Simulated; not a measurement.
Unnamed-code run on TiSi (Pnma, 8 atoms in the cell): self-consistent single point.

Method of the run: LDA (PW92), default PAW files made with PBE (plane waves; the unnamed code).

The change in words: the bulk crystal in place of a (100) slab; kpoints.mp_grid.grid: 7 5 1 → 10 18 13. Reference geometry (the slab, cut from the bulk and not relaxed, with vacuum along the third axis):
```
CELL_PARAMETERS angstrom
      3.64990     0.00000     0.00000
      0.00000     5.01845     0.00000
      0.00000     0.00000    19.96981
ATOMIC_POSITIONS crystal
  Ti 0.25000 0.37178 0.55758
  Ti 0.75000 0.62822 0.44242
  Ti 0.75000 0.87178 0.60629
  Ti 0.25000 0.12822 0.39371
  Si 0.25000 0.85540 0.51440
  Si 0.75000 0.14460 0.48560
  Si 0.75000 0.35540 0.64947
  Si 0.25000 0.64460 0.35053
```

Reference input (self-consistent single point, DFT, LDA (PW92), plane waves, default PAW files made with PBE): basis.ecutwfc = 420 eV; kpoints.mp_grid.grid = 7 5 1; hamiltonian.xc = lda; hamiltonian.pseudopotentials = {kind: paw} (the program's default PAW files); scf.occupations.method = fermi_dirac; scf.occupations.width = 0.1 eV. This run's input differs from it in these lines:

Unnamed-code input:
```diff
@@ -2,14 +2,14 @@
   lattice:
-    - [3.649899, 0.000000, 0.000000]
-    - [0.000000, 5.018447, 0.000000]
-    - [0.000000, 0.000000, 19.969812]
+    - [6.544791, 0.000000, 0.000000]
+    - [0.000000, 3.649899, 0.000000]
+    - [0.000000, 0.000000, 5.018447]
   atoms:
-    - { symbol: Ti, position: [0.250000, 0.371780, 0.557577] }
-    - { symbol: Ti, position: [0.750000, 0.628220, 0.442423] }
-    - { symbol: Ti, position: [0.750000, 0.871780, 0.606290] }
-    - { symbol: Ti, position: [0.250000, 0.128220, 0.393710] }
-    - { symbol: Si, position: [0.250000, 0.855400, 0.514397] }
-    - { symbol: Si, position: [0.750000, 0.144600, 0.485603] }
-    - { symbol: Si, position: [0.750000, 0.355400, 0.649471] }
-    - { symbol: Si, position: [0.250000, 0.644600, 0.350529] }
+    - { symbol: Ti, position: [0.675680, 0.250000, 0.371780] }
+    - { symbol: Ti, position: [0.324320, 0.750000, 0.628220] }
+    - { symbol: Ti, position: [0.824320, 0.750000, 0.871780] }
+    - { symbol: Ti, position: [0.175680, 0.250000, 0.128220] }
+    - { symbol: Si, position: [0.543930, 0.250000, 0.855400] }
+    - { symbol: Si, position: [0.456070, 0.750000, 0.144600] }
+    - { symbol: Si, position: [0.956070, 0.750000, 0.355400] }
+    - { symbol: Si, position: [0.043930, 0.250000, 0.644600] }
 basis:
@@ -17,3 +17,3 @@
 kpoints:
-  mp_grid: { grid: [7, 5, 1] }
+  mp_grid: { grid: [10, 18, 13] }
 hamiltonian:
```

Output, abridged:

```
SCF iter   1: F=—  HF=-12242.575396 eV  |F-HF|=—  |Δ(HF+E_count)|=         —  Δρ=6.13e-3  dr2=4.65e-2  ethr=1.77e-3  ⟨swp⟩=6.0  Hψ=70480  notcnv=0
all-band conjugate gradients solve this SCF's bands
preconditioner: auto → Kerker (q_TF=auto, 2.457 Å⁻¹)
SCF iter   2: F=—  HF=-12242.566760 eV  |F-HF|=—  |Δ(HF+E_count)|=   8.64e-3  Δρ=3.52e-3  dr2=1.14e-2  ethr=7.27e-5  ⟨swp⟩=2.0  Hψ=22230  notcnv=0
SCF iter   3: F=—  HF=-12242.564542 eV  |F-HF|=—  |Δ(HF+E_count)|=   2.22e-3  Δρ=9.84e-4  dr2=1.67e-3  ethr=1.79e-5  ⟨swp⟩=2.4  Hψ=31065  notcnv=0
SCF iter   4: F=—  HF=-12242.564179 eV  |F-HF|=—  |Δ(HF+E_count)|=   3.63e-4  Δρ=1.98e-4  dr2=3.66e-5  ethr=2.61e-6  ⟨swp⟩=2.0  Hψ=22118  notcnv=0
SCF iter   5: F=—  HF=-12242.564172 eV  |F-HF|=—  |Δ(HF+E_count)|=   6.24e-6  Δρ=4.13e-5  dr2=1.69e-6  ethr=5.72e-8  ⟨swp⟩=2.0  Hψ=24387  notcnv=0
SCF iter   6: F=-12242.564172 eV  HF=-12242.564172 eV  |F-HF|=3.87e-8  |Δ(HF+E_count)|=   2.60e-7  Δρ=8.79e-6  dr2=9.52e-8  ethr=1.56e-10  ⟨swp⟩=4.6  Hψ=71779  notcnv=0
SCF 1 converged in 6 iterations: F = -12242.564172 eV  dr2 = 9.52e-8
Free energy (F): -12242.564172 eV
Internal energy: -12242.464622 eV  (E = F + TS)
E sigma→0 (E₀):  -12242.514397 eV
Entropy (-TS):   -0.099550 eV (-12.444 meV/atom)
Fermi energy:    12.486488 eV
--- Forces (eV/Å), atoms counted from 1 ---
  atom   1  Ti     0.03316004    -0.00000000    -0.00417300
  atom   2  Ti    -0.03316004     0.00000000     0.00417300
  atom   3  Ti    -0.03316004     0.00000000    -0.00417300
  atom   4  Ti     0.03316004    -0.00000000     0.00417300
  atom   5  Si     0.05185811     0.00000000    -0.11493820
  atom   6  Si    -0.05185811     0.00000000     0.11493820
  atom   7  Si    -0.05185811     0.00000000    -0.11493820
  atom   8  Si     0.05185811     0.00000000     0.11493820
--- Stress (GPa, compression-positive) ---
       -8.231628       0.000000       0.000000
        0.000000      -8.236052       0.000000
        0.000000       0.000000      -8.280153
  P = ⅓ Tr σ = -8.2493 GPa (-82.493 kbar)
  The stress holds the Pulay correction. Without it, at fixed plane waves, as pw.x and ABINIT print it: P = -8.3037 GPa
```

The run converged in 6 iterations. Against the reference run on the slab, which has two surfaces, the free energy goes down by 860 meV/atom and the largest force goes from 0.774 to 0.126 eV/Å.

The starting cell comes from a database of computed structures (which also holds hypothetical and non-ambient phases and stackings), without a prior relaxation at this level. Its lattice was rescaled by up to half a per cent. Spin polarisation is off. With a pressure of about -8 GPa the cell is away from its equilibrium volume at this level. The unnamed code's pressure includes its estimate of the finite-basis (Pulay) stress.

Cost on one core of a shared machine: roughly 2 min.
